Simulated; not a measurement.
Consider a 24-atom cell of (Ti,Si)O2, a hypothetical alloy built in the monoclinic (baddeleyite) structure, site fractions Ti 0.500, Si 0.500, short-range order 0.00 among the nearest mixed sites of the first mixed sublattice (0 is random, a negative value favours unlike neighbours), space group Pc at the end, its cell sheared by up to 10° against the end member's. Its start, after a pre-relaxation with a machine-learned potential that had already taken it out of the baddeleyite structure:

```xyz
24
Lattice="9.4643 0.0098 -0.8173 -0.0028 4.3579 -0.0401 0.4304 -0.0399 5.2767" Properties=species:S:1:pos:R:3 pbc="T T T"
Ti     1.6214     2.0741     3.4112
Si     6.1411     2.2058     2.9416
Ti     3.7797     2.1729     1.3405
Si     8.3190     2.1985     1.1171
Si     4.0235     4.3535     4.1110
Ti     8.5327     4.3265     3.5808
Ti     1.1106    -0.0748     0.8174
Si     6.0395     0.0484     0.3163
O      0.7343     0.8988     4.6014
O      5.5304     1.0210     4.2153
O      4.4964     3.5366     0.2058
O      9.0092     3.2127    -0.1665
O      4.6859     3.1645     2.9439
O      9.2780     3.1471     2.3495
O      0.3631     1.1746     1.9723
O      5.4032     1.1635     1.5918
O      2.5420     3.3411     4.4086
O      6.9739     3.3212     4.0991
O      2.8491     0.9880     0.2495
O      7.4751     1.0055     0.0799
O      3.1361     1.0021     2.9981
O      7.6503     1.3386     2.6218
O      2.1641     3.0928     1.7930
O      6.8449     3.2204     1.4319
```

Computed with PBE (plane waves to 420 eV, PAW). Spin–orbit coupling is left out; the runs are not spin-polarised; PBE gaps are too small against experiment. Its k-point mesh 2×4×4, Fermi–Dirac width 0.01 eV.

Task: Predict the alloy's volume, bond lengths and gap.

Result: 
| Quantity | Result |
|---|---|
| volume per atom | 9.14 Å³ |
| O–Ti bonds (within 1.22 times the sum of covalent radii) | 1.974 Å on average, from 1.849 to 2.144 (24) |
| O–Si bonds (within 1.22 times the sum of covalent radii) | 1.826 Å on average, from 1.742 to 1.995 (24) |
| check of the structure type | not passed: over a tenth of the atoms count other neighbours than the ideal type within 1.2 times their shortest bond (scaled by covalent radii), so no mixing enthalpy is given |
| PBE gap over the mesh and listed points off it | 2.25 eV |
